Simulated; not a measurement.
For rock-salt LaN, BLYP (PAW) gives:

- lattice constant a: 5.378 Å
- bulk modulus: 116 GPa
- band gap at the measured cell: 0.07 eV

**Question.** What does HSE06 (plane waves, PAW) give for the same quantities?

**Answer.** 
- lattice constant a: 5.287 Å (decreases by 1.7 %)
- bulk modulus: 135 GPa (increases by 16 %)
- band gap at the measured cell: 0.79 eV (increases by 0.72 eV)

Changes are worked out from the printed values.

Unless a cell is named, each level is at its own relaxed cell (BLYP 19.44, HSE06 18.48 Å³/atom).

Levels without +SOC have no spin–orbit coupling; where heavier elements are present it shifts gaps, mostly down, and can invert bands. Density-functional gaps are differences of (generalised) Kohn–Sham levels.

The program's density-functional and Hartree–Fock values are scalar-relativistic unless marked +SOC, with PAW data made under PBE.
